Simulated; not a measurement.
Consider a periodic stack without vacuum, rock-salt WN (1 1 1) on alpha cristobalite (1 0 1) (film strained to the substrate, started from cuts of the bulks and a machine-learned relaxation; slabs Si14O28 and N24W24, which can lie off the formulas): substrate slab Si14O28, film N24W24, surface cells [[0, 1], [-1, 0]] and [[-3, 3], [-1, -1]], film strained by -5.4 and -4.6 %, outermost planes OSi/OSi and W/N as cut, which need not be the usual terminations and can put a slab off its formula. Its start:

```
CELL_PARAMETERS angstrom
      8.73100     0.00000    -0.00404
      0.00000     5.08305     0.00748
      4.35224    -2.07549    27.89582
ATOMIC_POSITIONS crystal
  Si 0.96123 0.75461 0.03840
  Si 0.37708 0.35097 0.12966
  O  0.12976 0.75234 0.04841
  O  0.46212 0.33563 0.07374
  O  0.82073 0.77448 0.08349
  O  0.19667 0.28588 0.12995
  Si 0.49482 0.86916 0.17847
  Si 0.02903 0.26334 0.16358
  Si 0.97721 0.40842 0.27513
  Si 0.84502 0.75389 0.14003
  O  0.67836 0.80205 0.17313
  O  0.40378 0.64870 0.14955
  O  0.04680 0.33045 0.21912
  O  0.47340 0.14233 0.15396
  O  0.96936 0.96393 0.15616
  O  0.42527 0.89052 0.23498
  O  0.90633 0.45922 0.14589
  O  0.79134 0.36967 0.28517
  Si 0.08492 0.92636 0.32386
  Si 0.62244 0.36455 0.31853
  Si 0.55547 0.46728 0.43097
  Si 0.44079 0.85288 0.29103
  O  0.26937 0.87971 0.32243
  O  0.01841 0.71583 0.28619
  O  0.63820 0.44027 0.37452
  O  0.05985 0.22338 0.30848
  O  0.55391 0.06956 0.31186
  O  0.99434 0.89017 0.37743
  O  0.50858 0.56272 0.29706
  O  0.37165 0.41460 0.42910
  Si 0.66583 0.98375 0.48498
  Si 0.19867 0.37317 0.45697
  Si 0.09646 0.50714 0.56602
  Si 0.01419 0.86693 0.43339
  O  0.85240 0.92799 0.46766
  O  0.57317 0.76074 0.45532
  O  0.20276 0.42455 0.51471
  O  0.62742 0.26159 0.46264
  O  0.14769 0.07096 0.44669
  O  0.62086 0.99270 0.54291
  O  0.07568 0.57041 0.43967
  O  0.93281 0.66679 0.55906
  N  0.98561 0.63419 0.68283
  N  0.67358 0.61052 0.67763
  N  0.82082 0.08400 0.67957
  N  0.33247 0.60870 0.68257
  N  0.50681 0.07877 0.67907
  N  0.16479 0.09532 0.68153
  N  0.93078 0.36459 0.78666
  N  0.60441 0.33399 0.78393
  N  0.77920 0.81907 0.78713
  N  0.26956 0.32438 0.78754
  N  0.44430 0.78836 0.78062
  N  0.12852 0.80076 0.77136
  N  0.88490 0.03970 0.88233
  N  0.55071 0.00717 0.89010
  N  0.69764 0.49587 0.89521
  N  0.21204 0.04922 0.87672
  N  0.37485 0.49910 0.87941
  N  0.05620 0.49775 0.87268
  N  0.88300 0.72112 0.98717
  N  0.53987 0.70941 0.99088
  N  0.71231 0.21739 0.98552
  N  0.20676 0.67429 0.95481
  N  0.37514 0.16088 0.97811
  N  0.04375 0.20172 0.96895
  W  0.01741 0.25944 0.64184
  W  0.68274 0.25033 0.63527
  W  0.85374 0.74997 0.62832
  W  0.35570 0.25348 0.63926
  W  0.52120 0.73837 0.63380
  W  0.18882 0.74355 0.63845
  W  0.95560 0.97813 0.73553
  W  0.63666 0.97382 0.73949
  W  0.80588 0.44851 0.72873
  W  0.31833 0.99536 0.73494
  W  0.48589 0.45355 0.72512
  W  0.13329 0.42808 0.73261
  W  0.86815 0.65540 0.84796
  W  0.56826 0.65780 0.84312
  W  0.72636 0.15467 0.83653
  W  0.23926 0.70015 0.83307
  W  0.43060 0.13003 0.83258
  W  0.06850 0.13255 0.82136
  W  0.88416 0.38789 0.93555
  W  0.52152 0.36278 0.00880
  W  0.73452 0.86190 0.93911
  W  0.24169 0.29447 0.93486
  W  0.41993 0.78559 0.93743
  W  0.03311 0.84507 0.92565
```

The start was prepared with a machine-learned potential, and the result is one local minimum, with the in-plane cell held and forces under 0.04 eV/Å; the film can end far from its bulk form.

Calculation: PBE (plane waves to 420 eV, PAW). Spin–orbit coupling is left out; the runs are not spin-polarised. Its k-point mesh 3×5×1, Fermi–Dirac width 0.05 eV.

### Question
Predict the relaxed interface.

### Answer
```
Property                                                                                   Value
-------------------------------------------------------------------------------  ---------------
interface area                                                                           44.4 Å²
period                                                                                   27.27 Å
heights between the nearest atoms of the two slabs at the two interfaces         1.22 and 0.92 Å
Si–W contacts across the interfaces within 1.22 times the sum of covalent radii   4, mean 2.74 Å
O–W contacts across the interfaces within 1.22 times the sum of covalent radii    4, mean 2.03 Å
N–Si contacts across the interfaces within 1.22 times the sum of covalent radii   1, mean 1.71 Å
```
